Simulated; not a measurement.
Thermal expansion of CdTe in the zinc blende structure

Method: quasi-harmonic lattice dynamics, PBEsol functional, plane-wave PAW; phonon mesh 4×4×4, k mesh 8×8×8. Dynamical quadrupoles are not included in the interpolation of the phonons between the solved wave vectors. Spin-orbit coupling is not included.

```tsv
T (K)	α_L (10⁻⁶/K)	C_P (J/mol/K)	bulk modulus B_T (GPa)	γ
100	3.0	41.0	40.2	0.37
200	5.3	47.4	39.2	0.54
300	6.0	48.9	38.1	0.58
400	6.5	49.5	37.0	0.61
500	6.9	49.8	36.0	0.62
600	7.3	50.0	35.0	0.64
700	7.7	50.2	34.0	0.66
800	8.1	50.4	33.0	0.67
900	8.5	50.6	32.0	0.69
1000	9.0	50.8	31.1	0.70
```

- conventional lattice constants at 300 K: a = 6.501 Å
- entropy at 300 K: 95.7 J/(mol K)
- adiabatic bulk modulus at 300 K: 38.2 GPa
- bulk modulus without vibrations: 41.4 GPa
- zero-point volume expansion: 0.28 %

Computed at 300 K against measurement: Grüneisen parameter 0.58 computed, 0.52 measured (+12 %; Cormac Toher, Corey Oses, Jose J. Plata et al., Physical Review Materials (2017), arXiv:1611.05714); lattice constant a 6.501 computed, 6.480 measured Å (+0.3 %; M J Lucero, T M Henderson, G E Scuseria, Journal of Physics Condensed Matter (2012), arXiv:1111.4515). The source of the Grüneisen parameter states no temperature.  

Values include zero-point motion; explicit anharmonicity at fixed volume is left out.

No phase change or melting is allowed for: the numbers belong to this structure as given.

The PAW data sets were generated under PBE and serve the other functionals too.
